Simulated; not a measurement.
Pressure series in FeS2

Take FeS2 (space group Pa-3, No. 205; non-magnetic) as the base.

```yaml
crystal:
  lattice:
    - [5.40354, 0.00000, 0.00000]
    - [0.00000, 5.40354, 0.00000]
    - [0.00000, 0.00000, 5.40354]
  atoms:
    - { symbol: Fe, position: [0.00000, 0.00000, 0.00000] }
    - { symbol: Fe, position: [0.50000, 0.50000, 0.00000] }
    - { symbol: Fe, position: [0.00000, 0.50000, 0.50000] }
    - { symbol: Fe, position: [0.50000, 0.00000, 0.50000] }
    - { symbol: S, position: [0.38261, 0.38261, 0.38261] }
    - { symbol: S, position: [0.88261, 0.11739, 0.61739] }
    - { symbol: S, position: [0.61739, 0.88261, 0.11739] }
    - { symbol: S, position: [0.11739, 0.61739, 0.88261] }
    - { symbol: S, position: [0.61739, 0.61739, 0.61739] }
    - { symbol: S, position: [0.11739, 0.88261, 0.38261] }
    - { symbol: S, position: [0.38261, 0.11739, 0.88261] }
    - { symbol: S, position: [0.88261, 0.38261, 0.11739] }
```

Cell and atoms are relaxed at each pressure.

Levels (PAW, earlier PAW set): PBE (420 eV, no spin-orbit coupling); r2SCAN (500 eV, spin-orbit coupling left out).

The base cell above is that of PBE; each level relaxes its own structures.

```csv
case,"shortest interatomic distance, PBE","shortest interatomic distance, r2SCAN"
pressure −2 GPa,2.204 Å,2.158 Å
pressure −1 GPa,2.201 Å,2.155 Å
pressure 0.3 GPa,2.196 Å,…
pressure 0.7 GPa,2.195 Å,…
pressure 1.5 GPa,2.192 Å,2.149 Å
pressure 3 GPa,2.187 Å,…
pressure 5 GPa,2.181 Å,…
pressure 7.5 GPa,2.173 Å,2.134 Å
pressure 10 GPa,2.166 Å,2.128 Å
```

### Question
Complete the table.

### Answer

- pressure 0.3 GPa, shortest interatomic distance, r2SCAN: 2.152 Å
- pressure 0.7 GPa, shortest interatomic distance, r2SCAN: 2.151 Å
- pressure 3 GPa, shortest interatomic distance, r2SCAN: 2.145 Å
- pressure 5 GPa, shortest interatomic distance, r2SCAN: 2.140 Å

PBE lies above r2SCAN in every row, by 0.038 Å to 0.046 Å. They put the cases in the same order.

Load acts through the strain it causes; cell and atoms are relaxed under it. No phonon test of stability was made. No other phases were tried under pressure. Starting moments died away, wholly or in part, for the base; another magnetic solution may exist. All final runs are without spin polarisation.
